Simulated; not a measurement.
## Sr on the Ca site (Sr_Ca) in rock-salt CaO

Level of theory: PBE, PAW (plane waves to 420 eV). A 2×2×2 supercell of 64 sites was used; the energies come from a 2×2×2 shifted sampling of its zone. Site at the start: the Ca site. Finite-size correction: monopole term and site-potential alignment. Dielectric constants: PBE linear response of the host. Host gap at this level: 3.66 eV. These values are not converged in cell size to better than tenths of an eV. PBE underestimates the host's gap, which shifts levels and can delocalise carriers. Spin–orbit coupling is left out. Each state is the lowest found from its start.

Formation energies E_f are given with the Fermi level at the valence-band maximum. Chemical conditions: O-rich (Δμ(Ca) = -5.89 eV, Δμ(Sr) = -5.44 eV, bounded by rock-salt SrO; only phases computed here count, gases as isolated molecules at 0 K). Reference phases: Ca: fcc Ca, Sr: fcc Sr.

```tsv
charge	moment (μB)	point group	largest move off a lattice site (Å)	image correction with alignment (eV)	E_f, O-rich (eV)
+1*	0.9	–	0.07	–	–
0	not spin-polarised	Oh	0.07	0.00	0.28
−1*	1.0	–	0.07	–	–
```

* At this level the carrier isn't localised at the defect: at charge +1 holes occupy the valence band; at charge −1 electrons occupy the conduction band. Such a state is shallow or no state of the defect, and this cell gives it no level.

Point groups are those of the whole cell at tolerances of 0.03 and 0.1 Å ("near" where only the looser one holds); none is given for unsettled states.

All states together cost around 2.2 core-hours (rough).
